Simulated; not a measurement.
Given:

```yaml
crystal:
  lattice:
    - [0.04842, 2.83176, 2.83176]
    - [2.83176, 0.04842, 2.83176]
    - [2.88018, 2.88018, 0.00000]
  atoms:
    - { symbol: Be, position: [0.00195, 0.00195, 0.99805] }
    - { symbol: Te, position: [0.24805, 0.24805, 0.25195] }
```

No spin polarisation.

The values are results of an electronic-structure code, PBE, PAW, cutoff 420 eV, spin-orbit coupling left out, not measurements. k-mesh 10×10×10 (Γ-centred); smearing 0.05 eV (Fermi–Dirac).

Q: Predict the valence-band top at Γ and pressure.

A: The valence-band top at Γ (three highest levels, from the VBM) is 0.00, -0.14, -0.25 eV. The pressure (mean of the normal stresses, compression positive) comes out as 0.05 GPa.

With Te present, leaving out spin-orbit coupling can change the band edges. The levels and masses belong to the bands next to the band gap. The cells carry an imposed strain or load. Stability against distortions was not tested. The cell was made from BeTe in the zinc blende structure (space group F-43m, No. 216) by this change: tensor shear ε_xy = +1.71 %.
